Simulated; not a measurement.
A structure of zinc blende ZnS, (110) cell, strained to Ge (held in plane at the lattice of Ge) (the substrate's cell is 0.3 % off cubic on its mesh, so the two in-plane strains differ) off equilibrium:

```yaml
crystal:
  lattice:
    - [4.07765, 0.00000, 0.00000]
    - [0.00000, 5.75065, 0.00000]
    - [0.00000, 0.00000, 3.70457]
  atoms:
    - { symbol: Zn, position: [0.00000, 0.00000, 0.00000] }
    - { symbol: S, position: [0.50000, 0.25000, 0.00000] }
    - { symbol: Zn, position: [0.50000, 0.50000, 0.50000] }
    - { symbol: S, position: [0.00000, 0.75000, 0.50000] }
```

These are PBE (plane waves to 420 eV, PAW) values and carry that method's errors. No spin–orbit coupling. Its k-point mesh 8×6×8, Fermi–Dirac width 0.01 eV.

Task: What forces act on the atoms (eV/Å, in the order given), and what is the pressure?

Result: 
```tsv
atom	Fx	Fy	Fz
Zn1	0.000	0.267	0.000
S2	0.000	-0.267	0.000
Zn3	0.000	0.267	0.000
S4	0.000	-0.267	0.000
```

Pressure: -3.76 GPa.
